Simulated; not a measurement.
# Computed paths: Al-vacancy pair in tetragonal SrTiO3, charge state +1

Defect: Al-vacancy pair (Al on one host Ti site, one O site vacant) in tetragonal SrTiO3, charge state +1. All values below come from PBE, PAW (plane waves to 420 eV).

Cell of 80 host sites held at the relaxed PBE lattice; one k-point at (0.250, 0.250, 0.250); Fermi-Dirac width 0.01 eV, spin-restricted; finite-size errors left in. Static, classical nuclei. The charge state is imposed; whether it is stable for some Fermi level was not computed. Forms of the defect that were not tried may lie lower.

Barriers: single points on a 2×2×2 k-point mesh shifted by half a step at the bands' geometries.

```json
[
 {"Route": "a nearby O atom hops onto the vacant site (Al-vacancy distance between ideal sites 1.97 → 4.41 Å)", "Start site over the lowest site run (eV)": "0.00", "Hop (Å)": "2.45", "Forward barrier (eV)": "0.53", "Backward barrier (eV)": "0.28", "Neighbours at the start": "Ti at 1.93, Ti at 2.05 Å", "Neighbours at the saddle": "Ti at 1.77 Å", "Saddle order": "not checked", "Forward, on the band's own sampling (eV)": "0.54"},
 {"Route": "a nearby O atom hops onto the vacant site (Al-vacancy distance between ideal sites 1.97 → 4.55 Å)", "Start site over the lowest site run (eV)": "0.15", "Hop (Å)": "2.49", "Forward barrier (eV)": "0.53", "Backward barrier (eV)": "0.41", "Neighbours at the start": "Ti at 1.92, Ti at 2.08 Å", "Neighbours at the saddle": "Ti at 1.78 Å", "Saddle order": "not checked", "Forward, on the band's own sampling (eV)": "0.53"},
 {"Route": "a nearby O atom hops onto the vacant site (Al-vacancy distance between ideal sites 1.97 → 4.24 Å)", "Start site over the lowest site run (eV)": "0.15", "Hop (Å)": "2.48", "Forward barrier (eV)": "0.53", "Backward barrier (eV)": "0.42", "Neighbours at the start": "Ti at 1.97, Ti at 2.00 Å", "Neighbours at the saddle": "Ti at 1.78 Å", "Saddle order": "not checked", "Forward, on the band's own sampling (eV)": "0.52"}
]
```

Paths come from climbing-image nudged elastic band runs. Of the routes that converged and passed our checks, the lowest saddle point lies 0.53 eV above the lowest of the sites run (a nearby O atom hops onto the vacant site (Al-vacancy distance between ideal sites 1.97 → 4.41 Å)); other sites, such as split forms, and other routes may lie lower.
